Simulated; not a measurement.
The reference is CsSnI3 in the cubic perovskite structure (space group Pm-3m, No. 221; a = 6.0305 Å). Axes: x, y, z lie along the cube axes.

The values are results of LDA, PAW, 420 eV (spin-orbit coupling left out), not measurements.

For the base:

* **Shortest interatomic distance**: 5.698 bohr

Perturbation: biaxial strain −3.00 %, plane normal [001], relaxed out of plane (Cartesian); in-plane vectors clamped, the third vector and the atoms free.

Estimate the effect on the energy relative to the base.

The energy rises by 16 meV/atom; the shortest interatomic distance, the in-plane Sn–I bond, simply follows the imposed strain, from 5.698 bohr to 5.527 bohr.

No phonon test of stability was made. All final runs are without spin polarisation. Many cubic perovskites are stable only at high temperature; tilts and polar distortions were not tested.
